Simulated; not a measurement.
Consider a 16-atom cell of (Ga,In)P started in the zinc blende structure, site fractions Ga 0.625, In 0.375, short-range order -0.24 in the first shell of the mixed sites (0 is random, a negative value favours unlike neighbours), space group I-4m2 at the end, an ordered arrangement that its symmetry holds. Its start:

```yaml
crystal:
  lattice:
    - [0.00000, 5.65160, 5.65020]
    - [5.65160, 0.00000, 5.65020]
    - [5.65160, 5.65160, 0.00000]
  atoms:
    - { symbol: Ga, position: [0.00000, 0.00000, 0.00000] }
    - { symbol: In, position: [0.00205, 0.00205, 0.49795] }
    - { symbol: Ga, position: [0.00260, 0.49740, 0.00260] }
    - { symbol: Ga, position: [0.00260, 0.49740, 0.49740] }
    - { symbol: Ga, position: [0.49740, 0.00260, 0.00260] }
    - { symbol: Ga, position: [0.49740, 0.00260, 0.49740] }
    - { symbol: In, position: [0.49795, 0.49795, 0.00205] }
    - { symbol: In, position: [0.50000, 0.50000, 0.50000] }
    - { symbol: P, position: [0.13047, 0.13047, 0.10758] }
    - { symbol: P, position: [0.13047, 0.13047, 0.63148] }
    - { symbol: P, position: [0.10758, 0.63148, 0.13047] }
    - { symbol: P, position: [0.11183, 0.61244, 0.63786] }
    - { symbol: P, position: [0.63148, 0.10758, 0.13047] }
    - { symbol: P, position: [0.61244, 0.11183, 0.63786] }
    - { symbol: P, position: [0.63786, 0.63786, 0.11183] }
    - { symbol: P, position: [0.63786, 0.63786, 0.61244] }
```

The mixing enthalpy is taken against the end members in the zinc blende type, relaxed in the same cell and mesh.

Level of theory: PBE (plane waves to 420 eV, PAW). No spin–orbit coupling; PBE gaps are too small against experiment. Its k-point mesh 4×4×4, Fermi–Dirac width 0.01 eV.

| end member | weight | volume per atom (Å³) | PBE gap (eV) |
|---|---|---|---|
| GaP | 0.625 | 20.88 | 1.57 |
| InP | 0.375 | 26.46 | 0.44 |

Question: Predict the alloy's volume, bond lengths, mixing enthalpy and gap.

Answer: 
| Item | Value |
|---|---|
| volume per atom | 22.87 Å³ |
| Ga–P bonds | 2.413 Å on average, from 2.391 to 2.430 (20) |
| In–P bonds | 2.538 Å on average, from 2.530 to 2.554 (12) |
| mixing enthalpy per site of the mixed sublattice | 56 meV |
| departure of the mean lattice parameter from Vegard's line | under 0.15 %, inside the noise of the relaxations |
| PBE gap over the mesh and listed points off it | 0.82 eV |
